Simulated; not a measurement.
Take ZnS in the wurtzite structure (space group P6_3mc, No. 186; a = 3.845 Å, c = 6.306 Å) as the base. Axes: x lies along a and z along c of the hexagonal cell.

Level of theory: PBE, without spin-orbit coupling, earlier PAW set.

Base values:

```
Item                                Value
-------------  --------------------------
Electron mass  0.16, 0.18, 0.18 mₑ (at Γ)
```

Now apply this change: uniaxial strain ε_xx = +2.68 %, all other strain components held at zero, atoms relaxed at fixed cell.

### Question
What happens to the stress?

### Answer
The stress (xx, yy, zz, yz, xz, xy; compression positive) is (-2.91, -1.27, -0.96, 0.00, 0.00, 0.00) GPa.

### Question
How does this affect the electron mass?

### Answer
The electron mass (principal values) changes from 0.16, 0.18, 0.18 mₑ (at Γ) to 0.16, 0.17, 0.17 mₑ (at Γ).

The levels and masses belong to the bands next to the band gap. Masses are band curvatures over ±0.01 Å⁻¹ around the edge. Stability against distortions was not tested.
